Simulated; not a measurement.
## Effect of uniaxial strain ε_zz = −0.62 % on Ge

Base system: Ge (space group P6_3/mmc, No. 194; a = 4.061 Å, c = 6.691 Å; a cell from a computed database, its experimental status unchecked). Axes: x lies along a and z along c of the hexagonal cell.

The change: uniaxial strain ε_zz = −0.62 %, all other strain components held at zero; the atoms relax in the strained cell.

Level of theory: PBE/PAW, no SOC, earlier PAW set. Settings: 9×9×5 k-points, 0.05 eV Fermi–Dirac smearing.

The volume per atom falls by 0.15 Å³ to 23.74 Å³ and the space group is still P6_3/mmc (No. 194). The shortest interatomic distance decreases by 0.0036 Å, from 2.490 Å to 2.487 Å and the energy increases by 0.4 meV/atom. The pressure (mean of the normal stresses, compression positive) goes from zero to 0.4 GPa and the band gap stays zero. The stress (xx, yy, zz, yz, xz, xy; compression positive) amounts to (0.1, 0.1, 0.9, 0.0, 0.0, 0.0) GPa (rough).

The mesh was chosen for an insulator and is coarse for the gapless case. Without a gap, meshes like the base's 9×9×5 leave anisotropic stresses uncertain by several tenths of a GPa, and small strain energies with them. No phonon test of stability was made. This is not the structure that Ge has at room temperature and ambient pressure. A zero or small gap of Ge can be the functional's error rather than a property of the material.
